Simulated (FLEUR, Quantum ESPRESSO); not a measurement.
RbHoO3 (Pm-3m, 5 atoms in the cell) computed with different codes at matched settings

Self-consistent single point.

```xyz
5
Lattice="4.4977 0.0000 0.0000 0.0000 4.4977 0.0000 0.0000 0.0000 4.4977" Properties=species:S:1:pos:R:3 pbc="T T T"
Rb     0.0000     0.0000     0.0000
Ho     2.2489     2.2489     2.2489
O      2.2489     2.2489     0.0000
O      0.0000     2.2489     2.2489
O      2.2489     0.0000     2.2489
```
Moments meant for the start (each program seeds them in its own way; μB, in the order of the atoms Rb Ho O O O): 0.0 4.0 0.0 0.0 0.0.

All programs got the same cell, k-point mesh and kind of occupations; the starting moment on Ho was 4.0 μB as meant, but 3.0 μB in FLEUR (in FLEUR's words: jspins = 2; fermiSmearingEnergy = 0.00367493 Htr; mesh (inpgen div1-3) = 7 7 7); potentials, basis and cutoffs are each program's usual ones.

```
code                                                                                     model  size of the net moment (μB/atom)           cutoff
----------------  ----------------------------------------------------------------------------  --------------------------------  ---------------
FLEUR             LDA (Perdew-Zunger), all-electron FLAPW (FLEUR), scalar-relativistic valence                              1.20  Kmax 4.3 1/bohr
Quantum ESPRESSO                        LDA (PZ), SSSP 1.1.2 efficiency (PBE) pseudopotentials                              1.20            60 Ry
```

The spread over the programs that give each value: size of the net moment within 0.00 μB/atom.

The starting cell comes from a database of computed structures (which also holds hypothetical and non-ambient phases and stackings), without a prior relaxation at this level. On FLEUR's run: Spin-orbit coupling is off. The magnetic order is the one reached from the typed start; others were not searched systematically. With U or open f shells several self-consistent states can exist. The f electrons are in the valence without U or exact exchange, which can misplace them near the Fermi level. Spin-orbit terms, which matter for f shells, are left out. Values depend on the basis (sphere radii, cutoffs, local orbitals), which need not be converged.

Do the programs agree, and what cannot be compared?

The net moments agree to the digits shown. Differences in other quantities can come from the potentials, where these differ, and from what each basis and cutoff leave unconverged. The zero of total energies and Fermi levels follows the potentials and each program's conventions, so they are not compared here. FLEUR treats all electrons, but the usual bases taken here (sphere radii, linearisation, local orbitals, empty states) were not tested for convergence, so the values are no reference for the others. Site moments depend on each program's spheres or projections; the total moment of the cell does not.

Left out of this page: unnamed code (with a known weakness of the program); GPAW (failed or unconverged).
